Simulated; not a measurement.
GeS2 (I-42d, No. 122, 6 atoms in the cell; start mp-7582)

Computed with r²SCAN (PAW).

Run with plane-wave cutoff 500 eV, 10×10×10 k mesh, Fermi–Dirac smearing 0.05 eV, scalar-relativistic PAW data made under PBE.

Cell (relaxed at this level):

Space group I-42d (No. 122); a = 5.687 Å, b = 5.687 Å, c = 8.998 Å, α = 90.00°, β = 90.00°, γ = 90.00°

| atom | site | symmetry | x | y | z |
|---|---|---|---|---|---|
| Ge | 4a | -4.. | 0.0000 | 0.0000 | 0.0000 |
| S | 8d | .2. | 0.2500 | 0.2723 | 0.3750 |
(The calculation used a cell of 6 atoms; values per cell refer to that cell.)

```
Item                           Result
--------  ---------------------------
band gap  2.99 eV (on the SCF k mesh)
```

Note: the relaxation could not lower the start's symmetry, so the cell can be a saddle point above a distorted one.

Spin–orbit coupling is not included.

Computed values are for the static lattice.

A start named mp-… is a Materials Project structure, which need not be a measured phase.
